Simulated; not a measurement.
# By hand: formation energy of Sr3AsN (anti-perovskite, Pm-3m) from the elements

Consider the formation energy of Sr3AsN (anti-perovskite, Pm-3m) from the elements. Reaction: As (R-3m) + 3 Sr (fcc) + 1/2 N2 (gas) → Sr3AsN (anti-perovskite). The sign is products less reactants. The value is per atom of the solid.

Sr3AsN (anti-perovskite, Pm-3m), 5 atoms in the cell; this is a cell from a database of computed structures that this text hasn't matched to a measured one. Conventional cell: a = 5.0531 Å, b = 5.0531 Å, c = 5.0531 Å, α = 90.00°, β = 90.00°, γ = 90.00°.

The program with PAW potentials; structures come from PBE+D3(BJ) relaxations, nuclei static, no net charge. The program runs with its default PAW set.

Total energies of the cells in eV, at zero smearing width. They compare only within one column; the weights balance every element.

| cell | atoms | weight | PBE+D3(BJ) |
|---|---|---|---|
| Sr3AsN (anti-perovskite) | 5 | +2 | -15878.61819 |
| As (R-3m) | 2 | −1 | -9713.10870 |
| Sr (fcc) | 1 | −6 | -3544.42216 |
| N2 (gas) | 2 | −1 | -768.03814 |

PBE+D3(BJ): 2 × (-15878.61819) − (-9713.10870) − 6 × (-3544.42216) − (-768.03814) = -9.557 eV; dividing by 10 atoms gives -0.96 eV/atom.

What follows from the PBE+D3(BJ) value: A formula unit of Sr3AsN has 5 atoms, so it forms with -0.9557 × 5 = -4.779 eV, or -461.1 kJ/mol at 96.485 kJ/mol per eV.
